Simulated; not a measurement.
By PBEsol, the system below comes out a metal.

Crystal: TaS2 (P-3m1, CdI2 type, 3 atoms a cell, 18.6 Å³ an atom); planes in its conventional cell.

Computed with PBEsol (plane waves, PAW).

G/A = (e²/h) × open channels of both spins per area, as a mean over 0.1 eV about the Fermi level, without spin-orbit coupling, for the cells as given. The 3-atom cell is the undistorted 1T phase: it leaves out the charge-density wave that the real crystal forms on cooling, which removes most of the conduction at low temperature.

```json
[
 {"plane": "(100)", "area (Å²)": "19.3", "G/A (10¹⁵ S/m²)": "0.68"},
 {"plane": "(001)", "area (Å²)": "9.6", "G/A (10¹⁵ S/m²)": "[?]"}
]
```

**Question.** Complete the blanks.

**Answer.** 
- (001), G/A (10¹⁵ S/m²): 0.34
